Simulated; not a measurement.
## CdS: band gap against strain

CdS (zinc blende, F-43m, 26.022 Å³/atom at rest, cube axes along x, y and z) under a strain ε along a cube axis (axis z), the other axes held. PBE in a plane-wave DFT program (PAW, default set), 420 eV, 10×10×10 Γ-centred mesh, Fermi-Dirac smearing 0.05 eV; ions are relaxed within the symmetry of each cell. Gaps are the smallest over the k-mesh and a band path, without spin-orbit coupling; in all rows the valence edge lies at Γ and the conduction edge at Γ.

Here s stands for strain and Eg for gap.

| strain (%) | gap (eV) |
|---|---|
| -3.00 | ? |
| -1.50 | 1.046 |
| -1.00 | 1.044 |
| -0.50 | 1.043 |
| 0.00 | 1.042 |

Question: Using a straight line, estimate the missing Eg at s = -3.00 from the other rows, showing the fit.

Answer: Means: s -0.75000, Eg 1.0437. About the means, the sum of products is -0.0032500 and the sum of squares of s is 1.2500; the slope is their ratio. Least squares gives Eg = 1.0418 - 0.00260·s. Residuals (row less fit): 0.0003, -0.0004, -0.0001, 0.0002; standard error 0.0004 (degrees of freedom: 2). Over these rows the gap moves by -0.26 ± 0.03 eV per unit strain. At the withheld row, Eg = 1.0418 - 0.00260 × (-3.0) = 1.0496 eV. The calculation gives 1.050 eV, which the fit meets to the printed digits. The row lies outside the fitted rows, so this is an extrapolation. The fitted rows scatter only by rounding.

CdS is here a metastable form; wurtzite is the usual one. Rows are the converged runs of the series near zero and its far end; series whose fitted rows scatter by over a few per cent of the range, as at a crossing or softening among them, aren't shown in this form. Most that stay on the fit to the last digits aren't either.
